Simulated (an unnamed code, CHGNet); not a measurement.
For NiGe (Pnma, No. 62; start mp-1099), the machine-learned potential CHGNet-r²SCAN (trained on r²SCAN data) gives:

equilibrium volume per atom: 13.74 Å³/atom
enthalpy of formation: -0.316 eV/atom

### Question
What does PBE-D3(BJ) (unnamed code, PAW) give for the same quantities?

### Answer

- equilibrium volume per atom: 13.29 Å³/atom (drops by 3.3 %)
- formation enthalpy: -0.363 eV/atom (moves by -0.047 eV/atom)

Changes are worked out from the printed values.

Unless a cell is named, each level is at its own relaxed cell (CHGNet-r²SCAN 13.74, PBE-D3(BJ) 13.29 Å³/atom). The two cells differ in structure, not only in size: PBE-D3(BJ) keeps the MnP-type distortion of the start (a, b, c = 5.36, 3.44, 5.77 Å), while CHGNet-r²SCAN relaxes to a nearly undistorted NiAs-type arrangement (4.97, 3.61, 6.14 Å). The changes above include this difference.

The crystal itself was run without spin with PBE-D3(BJ).

Caveats: the relaxation could not lower the start's symmetry, so the cell can be a saddle point above a distorted one (CHGNet-r²SCAN, PBE-D3(BJ)). The unnamed code's density-functional and Hartree–Fock values are scalar-relativistic unless marked +SOC, with PAW data made under PBE.

A start named mp-… is a Materials Project structure, which can be a computed phase never made.
